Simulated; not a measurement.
Defect: O vacancy in orthorhombic SrSnO3, charge state +2. Method: PBE, PAW (plane waves to 420 eV).

Cell of 80 host sites held at the relaxed PBE lattice; one k-point at (0.250, 0.250, 0.250); Fermi-Dirac width 0.01 eV, spin-restricted; finite-size errors left in. Energies are static. The charge state is imposed; whether it is stable for some Fermi level was not computed. Forms of the defect that were not tried may lie lower. The start lies 0.084 eV above the lowest site run (PBE).

Barriers: single points on a 2×2×2 k-point mesh shifted by half a step at the bands' geometries.

The step: one O atom jumps into the vacancy from a nearby O site. Atoms about the jump, Cartesian Å from the middle of the jump, before and after:

| atom | x0 | y0 | z0 | x1 | y1 | z1 |
|---|---|---|---|---|---|---|
| O1 | 0.50 | -0.77 | 0.96 | -0.50 | 0.77 | -0.96 |
| Sn2 | -0.73 | -1.36 | -0.56 | -0.85 | -1.25 | -0.80 |
| Sr3 | 2.16 | 0.81 | -0.59 | 2.10 | 0.90 | -0.69 |
| Sr4 | -0.94 | 0.81 | 2.30 | -0.96 | 0.89 | 2.27 |
| O5 | 0.50 | 2.39 | 0.96 | 0.48 | 2.57 | 1.04 |
| O6 | -2.35 | -0.80 | 0.57 | -2.23 | -0.84 | 0.67 |
| O7 | 0.92 | -1.39 | -1.78 | 0.95 | -1.50 | -1.77 |
| Sn8 | -0.73 | 2.99 | -0.56 | -0.73 | 2.88 | -0.62 |

Question: Where do these atoms stand at the saddle point, and how high is it?

Answer: 
```
atom      x      y      z
----  -----  -----  -----
O1     0.15   0.08   0.25
Sn2   -0.81  -1.31  -0.71
Sr3    2.22   0.87  -0.68
Sr4   -0.95   0.86   2.27
O5     0.43   2.71   1.15
O6    -2.51  -0.97   0.49
O7     0.87  -1.65  -1.92
Sn8   -0.71   2.98  -0.54
```
It lies 0.57 eV above the start and 0.65 eV above the end. The program found a first-order saddle point.
